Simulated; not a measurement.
Effective masses and thermopower of BeSe under load (space group F-43m)

Input:

```
CELL_PARAMETERS angstrom
      0.00000     2.60382     2.60382
      2.60382     0.00000     2.60382
      2.60382     2.60382     0.00000
ATOMIC_POSITIONS crystal
  Be 0.00000 0.00000 0.00000
  Se 0.25000 0.25000 0.25000
```

These are r2SCAN with spin-orbit coupling, rigid bands (plane waves, PAW) values and carry that method's errors. Condition of this run: hydrostatic pressure -2 GPa (the target of the relaxation). How the cell was made: cell and atoms relaxed with r2SCAN, then loaded as said.

```yaml
band_gap: 3.04 eV
electron conductivity mass (300 K, dilute): 0.36 mₑ
hole conductivity mass (300 K, dilute): 0.60 mₑ
effective density of states N_c (300 K): 1.9e19 cm⁻³
effective density of states N_v (300 K): 2.5e19 cm⁻³
density_of_states_mass_electrons: 0.84 mₑ
density_of_states_mass_holes: 0.99 mₑ
Seebeck coefficient, n-type 1e19 cm⁻³, 300 K: -275 μV/K
best n-type power factor at 300 K for τ = 10 fs (best axis; densities from 1e16 to 1e21 cm⁻³ tried, whether or not they can be reached): 8.7 μW/(cm·K²) at 1e20 cm⁻³
Seebeck coefficient, p-type 1e19 cm⁻³, 300 K: 298 μV/K
best p-type power factor at 300 K for τ = 10 fs (best axis; densities from 1e16 to 1e21 cm⁻³ tried, whether or not they can be reached): 7.3 μW/(cm·K²) at 1e20 cm⁻³
```

Rigid bands; masses and Seebeck coefficients take one relaxation time τ for all states and one kind of carrier; polarons and phonon drag are left out.
